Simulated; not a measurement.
**What biaxial strain −4.67 %, plane normal [001], relaxed out of plane does to HfO2**

The parent structure is HfO2 in the fluorite structure (space group Fm-3m, No. 225; a = 5.098 Å). Axes: x, y, z lie along the cube axes.

Perturbation: compressive biaxial strain of 4.67 % in the plane normal to [001], as in epitaxy on a mismatched substrate; the out-of-plane cell vector and the atoms relax.

Computed with PBE (plane waves to 420 eV, PAW, spin-orbit coupling left out), earlier PAW set. Settings: 11×11×11 k-points, 0.05 eV Fermi–Dirac smearing.

- Volume per atom = 10.23 Å³ (base 11.04 Å³)
- Space group = I4/mmm (No. 139) (base Fm-3m (No. 225))
- Energy relative to the base (free energy F) = +100 meV/atom
- Pressure (mean of the normal stresses, compression positive) = 223.0 kbar (base 0.0 kbar)
- Band gap = 3.10 eV (base 3.75 eV)
- Gap character = indirect, X → Γ
- Smallest direct gap = 3.44 eV (base 3.75 eV)
- Electron mass = 0.32 mₑ out of plane, 0.98 mₑ in plane (at Γ) (base 1.2 mₑ along k, 0.74 mₑ across (at X))
- Out-of-plane strain = +1.92 %
- Ratio −ε⊥/ε∥ = 0.41
- Mean in-plane stress (compression positive) = +33.4 GPa

Final structure (turned so that z lies along the plane normal):

```xyz
3
Lattice="3.4366 0.0000 0.0000 0.0000 3.4366 0.0000 1.7183 -1.7183 2.5981" Properties=species:S:1:pos:R:3 pbc="T T T"
Hf     0.0000     0.0000     0.0000
O      3.4366     1.7183     1.2990
O      1.7183     0.0000     1.2990
```

Spin-orbit coupling, missing from the scalar runs, can matter with Hf. Masses are band curvatures over ±0.01 Å⁻¹ around the edge. Along k means along the line from Γ to the band edge. No phonon test of stability was made. This is not the structure that HfO2 has at room temperature and ambient pressure. k-point labels follow each cell's own Brillouin zone.

The program is a code for electronic structure.
